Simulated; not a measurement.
System: spinel HgCr2O4. Method: PBE0 (PAW).

Input:

Input:
```yaml
crystal:
  lattice:
    - [0.0, 4.329, 4.329]
    - [4.329, 0.0, 4.329]
    - [4.329, 4.329, 0.0]
  atoms:
    - { symbol: Cr, position: [0.625, 0.125, 0.625], spin: 3.0 }
    - { symbol: Cr, position: [0.125, 0.625, 0.625], spin: 3.0 }
    - { symbol: Cr, position: [0.625, 0.625, 0.125], spin: 3.0 }
    - { symbol: Cr, position: [0.625, 0.625, 0.625], spin: 3.0 }
    - { symbol: Hg, position: [0.0, 0.0, 0.0], spin: 0.0 }
    - { symbol: Hg, position: [0.25, 0.25, 0.25], spin: 0.0 }
    - { symbol: O, position: [0.3964916879, 0.8105249362, 0.3964916879], spin: 0.0 }
    - { symbol: O, position: [0.4394750638, 0.8535083121, 0.8535083121], spin: 0.0 }
    - { symbol: O, position: [0.3964916879, 0.3964916879, 0.8105249362], spin: 0.0 }
    - { symbol: O, position: [0.8535083121, 0.4394750638, 0.8535083121], spin: 0.0 }
    - { symbol: O, position: [0.3964916879, 0.3964916879, 0.3964916879], spin: 0.0 }
    - { symbol: O, position: [0.8535083121, 0.8535083121, 0.8535083121], spin: 0.0 }
    - { symbol: O, position: [0.8105249362, 0.3964916879, 0.3964916879], spin: 0.0 }
    - { symbol: O, position: [0.8535083121, 0.8535083121, 0.4394750638], spin: 0.0 }
basis:
  ecutwfc: 460
  ecutrho_ratio: 4
  xc_grid: 2
kpoints:
  mp_grid: { grid: [6, 6, 6] }
hamiltonian:
  xc: pbe0
  dispersion: none
  pseudopotentials: { kind: paw }
scf:
  occupations: { method: fermi_dirac, width: 0.01 }
  convergence: { dr2_threshold: 0.0000000014 }
output:
  forces: true
  stress: true
  eigenvalues: true
magnetization:
  spin_polarized: true
```

The run printed, among other lines:

```
WARN output.stress: scf.exx.energy_threshold = 1e-6 eV is looser than the 1.4e-7 eV advised for a stress under a hybrid functional (1e-8 eV for each atom of …
Crystal: 14 atoms, lattice volume = 162.253 Å³
Basis set: ecut = 460 eV, 3695 PW (Γ), exchange–correlation on 90×90×90 points (8 copies of the dense FFT grid, shifted against one another)
Bands: 94, of which v1, the nominal top of the filled ones, is band 72 counted from 1 (71 counted from 0)
Symmetry: 48 space group operations
Space group: Fd-3m (ITA 227), of the structure as read, at distance tolerance 5.5e-5 Å
k-points: 16 of 216
Initial density: superposition of atomic densities (chi_scale 0.1, normalization cell, long waves kept (reshape's long-wave potential 0.10 eV rms))
Functional: x = pbe(κ = 0.804, μ = 0.2195149727645171), c = pbe(β = 0.06672455060314922), warm-up for x = 0.75 pbe(κ = 0.804, μ = 0.2195149727645171) + 0.25 exact, c = pbe(β = 0.06672455060314922)
spin=Collinear: Kerker preconditioning applied to the charge; magnetization (m = ρ↑ − ρ↓) channel mixes plain (no charge-response kernel on spin).
SCF 1 converged in 22 iterations: F = -45678.083450 eV  dr2 = 5.63e-10
Crystal: 14 atoms, lattice volume = 162.253 Å³
Initial density: handed on by an earlier stage of this run
Functional: x = 0.75 pbe(κ = 0.804, μ = 0.2195149727645171) + 0.25 exact, c = pbe(β = 0.06672455060314922)
Crystal: 14 atoms, lattice volume = 162.253 Å³
Crystal: 14 atoms, lattice volume = 162.253 Å³
SCF 4 converged in 6 iterations: F = -45678.019876 eV  dr2 = 4.07e-11
Magnetization: 12.0000 μB (78.0000 up, 66.0000 down)
Free energy (F): -45678.019876 eV
Internal energy: -45678.019876 eV  (E = F + TS)
E sigma→0 (E₀):  -45678.019876 eV
Fermi energy:    11.578868 eV
--- Forces (eV/Å), atoms counted from 1 ---
  atom   1  Cr    -0.00000000     0.00000000     0.00000000
  atom   2  Cr    -0.00000000    -0.00000000     0.00000000
  atom   3  Cr    -0.00000000     0.00000000    -0.00000000
  atom   4  Cr    -0.00000000    -0.00000000     0.00000000
  atom   5  Hg     0.00000000     0.00000000     0.00000000
  atom   6  Hg     0.00000000     0.00000000     0.00000000
  atom   7  O      0.21935110    -0.21935110     0.21935110
  atom   8  O      0.21935110    -0.21935110    -0.21935110
  atom   9  O      0.21935110     0.21935110    -0.21935110
  atom  10  O     -0.21935110     0.21935110    -0.21935110
  atom  11  O     -0.21935110    -0.21935110    -0.21935110
  atom  12  O      0.21935110     0.21935110     0.21935110
  atom  13  O     -0.21935110     0.21935110     0.21935110
  atom  14  O     -0.21935110    -0.21935110     0.21935110
--- Stress (GPa, compression-positive) ---
        1.081748       0.000000      -0.000000
        0.000000       1.081748       0.000000
        0.000000      -0.000000       1.081748
  P = ⅓ Tr σ = 1.0817 GPa (10.817 kbar)
```

The PAW data were made under PBE.

The run is spin-polarised with parallel starting moments, which need not be the measured order.

Note: the magnetic order was assumed, not searched for or taken from measurement. Note: cell and atoms aren't relaxed at this level (largest force component 0.22 eV/Å, pressure 1.1 GPa).

The result took very roughly 29 core-minutes.

The program is a first-principles code.
